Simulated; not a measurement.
**Mo vacancy + Pd on the Mo site (V_Mo+Pd_Mo) in bcc Mo**

Calculation: PBE, PAW (plane waves to 420 eV). Cell and caveats: 54-site cell; 4×4×4 shifted k-points; start: the Mo site; Mo 2.74 Å away; finite-size errors of tenths of an eV; the relaxation kept the symmetry of the starting site; relaxed from one start, so a lower configuration may exist.

Closest neighbours after relaxation, in Å (others lie further out): of the emptied site: Pd 2.53, then Mo from 2.69; of the Pd atom: Mo 2.73, Mo 2.73, Mo 2.73, Mo 2.83, Mo 2.83, Mo 2.83.

Formation energies E_f are those of the neutral cell. Chemical conditions: host crystal and elements as references (Δμ(Mo) = 0.00 eV, Δμ(Pd) = 0.00 eV; Pd taken from its element, since no compound that bounds it was computed at this level; only phases computed here count, gases as isolated molecules at 0 K). Reference phases: Mo: bcc Mo, Pd: fcc Pd.

The name describes the start; the neighbours show where the atoms ended.

| charge | moment (μB) | point group | largest move off a lattice site (Å) | E_f, host crystal and elements as references (eV) |
|---|---|---|---|---|
| 0 | not spin-polarised | C3v | 0.20 | 3.25 |

Point groups are those of the whole cell at tolerances of 0.03 and 0.1 Å ("near" where only the looser one holds); none is given for unsettled states.

All states together cost roughly 90 core-minutes.
